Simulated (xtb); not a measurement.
xtb 6.7.1, GFN2-xTB: Nb(O)(OiPr)2(Me) (CC(C)[O][Nb]([CH3])(=[O])[O]C(C)C), 28 atoms. The geometry is a generated start, not checked to be a minimum at this level.

| Quantity | Result |
|---|---|
| method | GFN2-xTB |
| --acc | 1 (default) |
| --etemp (K) | 300 (default) |
| detailed input (--input) | none: ANC optimiser, Lindh (1995) Hessian, microcycle=20, maxdispl=1.0, hlow=0.01 (default) |
| basis functions | 67 |
| valence electrons | 68 |

```xyz
28

Nb     0.0777     0.1333     0.3880
O      1.6213     0.6422     0.8725
O     -0.9226     1.4811    -0.2284
C     -1.1199     2.7276    -0.7932
C     -2.2467     2.6789    -1.8311
C      0.2054     3.1842    -1.4164
H     -1.3998     3.4292     0.0146
H     -1.9833     1.9814    -2.6258
H     -2.4097     3.6633    -2.2609
H     -3.1701     2.3416    -1.3628
H      0.9855     3.1355    -0.6528
H      0.4704     2.5044    -2.2299
H      0.1297     4.1974    -1.8015
O      0.0445    -1.6157    -0.0131
C      0.7030    -2.8343    -0.0624
C      0.7546    -3.4090     1.3576
C      2.1173    -2.6069    -0.6077
H      0.1492    -3.5253    -0.7266
H      1.2297    -2.6697     2.0057
H      1.3207    -4.3360     1.3766
H     -0.2553    -3.6005     1.7183
H      2.0600    -2.1713    -1.6070
H      2.6312    -1.9027     0.0519
H      2.6706    -3.5414    -0.6555
C     -0.8032     0.0404     2.5091
H     -1.4251    -0.8531     2.6143
H     -1.4225     0.9207     2.7041
H     -0.0124     0.0047     3.2624
```

Charge 0 and multiplicity 1 are set for this test and not shown to be the ground state.

The structure is relaxed from this start with --opt LEVEL for the levels crude, sloppy, loose, lax, normal, tight, vtight, extreme, once each. Up to the end of the extreme run atoms move by at most 3.0 Å along an axis.

Q: Which level is enough to come within 20 meV of the tightest end point?

A: normal: 95 cycles against 123, ending 0.65 meV above.

| level | cycles | energy above the extreme run (meV) | gradient norm (eV/Å) |
|---|---|---|---|
| crude | 1 | 92 | 0.057 |
| sloppy | 1 | 92 | 0.057 |
| loose | 1 | 92 | 0.057 |
| lax | 1 | 92 | 0.057 |
| normal | 95 | 0.65 | 0.026 |
| tight | 100 | 0.50 | 0.025 |
| vtight | 123 | under 0.01 | 0.0020 |
| extreme | 123 | — | 0.0020 |
